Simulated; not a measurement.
SiS₂ (I-42d, No. 122, 6 atoms in the cell; start COD 1528804; the formula has other measured phases) was calculated with r²SCAN (PAW).

Numerical settings: plane-wave cutoff 560 eV, 10×10×10 k mesh, Fermi–Dirac smearing 0.01 eV, scalar-relativistic PAW data made under PBE.

Cell (relaxed at this level):

```cif
data_S4Si2
_chemical_formula_sum 'S4 Si2'
_space_group_name_H-M_alt 'P 1'
_space_group_IT_number 1
_cell_length_a 5.86014
_cell_length_b 5.86014
_cell_length_c 5.86014
_cell_angle_alpha 123.429
_cell_angle_beta 123.429
_cell_angle_gamma 84.157
loop_
_space_group_symop_operation_xyz
  'x, y, z'
loop_
_atom_site_label
_atom_site_type_symbol
_atom_site_fract_x
_atom_site_fract_y
_atom_site_fract_z
_atom_site_occupancy
S1 S 0.37500 0.34270 0.46770 1
S2 S 0.65730 0.12500 0.03230 1
S3 S 0.87500 0.90730 0.53230 1
S4 S 0.09270 0.62500 0.96770 1
Si1 Si 0.00000 0.00000 0.00000 1
Si2 Si 0.75000 0.25000 0.50000 1
```

Problem. Predict the band gap and bulk modulus B0.

Solution. 
* **band gap**: 3.55 eV (on the SCF k mesh)
* **bulk modulus B0**: 28.5 GPa

Note: the relaxation could not lower the start's symmetry, so the cell can be a saddle point above a distorted one; the bulk modulus is −V dP/dV from two relaxed cells at ±2 % in volume.

The computed numbers hold no vibrational or temperature effects.

The program is a first-principles code.
